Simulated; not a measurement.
Start from Sb2Te3 in the Bi2Te3 type structure (space group R-3m, No. 166; a = 4.2871 Å, c = 30.9297 Å (hexagonal axes)).

All numbers come from r2SCAN+rVV10, no spin-orbit coupling, earlier PAW set.

Base values:

- Band gap: 0.27 eV
- Volume per atom: 32.82 Å³

It is then changed as follows: the layers are restacked (two layers a cell, second shifted by a/√3 one way, start P-3m1; a/√3 is a third of the long diagonal of a hexagonal layer's cell, and shifts in brackets are in units of the in-plane vectors) and relaxed.

Starting cell:

```xyz
10
Lattice="-2.1435 -3.7127 0.0000 -2.1435 3.7127 0.0000 0.0000 0.0000 -20.6198" Properties=species:S:1:pos:R:3 pbc="T T T"
Te    -2.1435     1.2376     0.0000
Sb    -2.1435    -1.2376   -18.9221
Te     0.0000     0.0000   -16.9445
Sb    -2.1435     1.2376   -14.9669
Te    -2.1435    -1.2376   -13.2692
Te    -2.1435    -1.2376   -10.3099
Sb    -2.1435    -3.7127    -8.6122
Te    -2.1435     1.2376    -6.6346
Sb    -2.1435    -1.2376    -4.6570
Te    -2.1435     3.7127    -2.9593
```

Question: What happens to the band gap and volume per atom?

Answer: The band gap rises by 0.22 eV (0.27 eV → 0.49 eV); the volume per atom increases by 1.41 Å³ (32.82 Å³ → 34.23 Å³).

With Sb and Te present, leaving out spin-orbit coupling can change the band edges. Whether these cells are dynamically stable was not tested. The zero or small gap of Sb2Te3 can change with the level of theory.
